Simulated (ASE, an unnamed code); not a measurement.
One thermal frame of CoSi2, cell Co32Si64, first heated far above this temperature, then brought to it, below the measured melting point of 1599 K (tabulated, unchecked) (supercooled) [in the CHGNet run: it was liquid; mean temperature 1446 K (target 1440 K); density 4.55 g/cm³, volume +9 % from the start crystal's; mean pressure 0.8 GPa against a target of 0], 1440 K, computed in the unnamed code (plane waves, PAW) at several levels on the same positions and k-sampling (one point, (1/4, 1/4, 1/4)); no spin polarisation or spin-orbit coupling.

The frame comes from MD with CHGNet (ASE). The base level is PBE (cutoff 420 eV), whose static pressure on this k-sampling is 2.5 GPa. On the run's last frame a denser k-mesh moved the forces by 0.039 eV/Å rms, the static pressure by 0.00 GPa and the free energy by 0 meV/atom, which is about how far such values are converged. That check is the base level's. Differences between levels on one k-sampling err less than the absolute values. Cutoffs of the other levels: 500 eV for r2SCAN, the files' default (420 eV for most) otherwise. Volume per atom 14.00 Å³.

```json
[
 {"level": "PBE", "static pressure less the base's (GPa)": "0", "rms force change from the base (eV/Å)": "0", "cost": "(base)"},
 {"level": "r2SCAN", "static pressure less the base's (GPa)": "-3.4", "rms force change from the base (eV/Å)": "0.11", "cost": "very roughly 18 core-minutes"}
]
```

The unnamed code is a program for electronic structure.
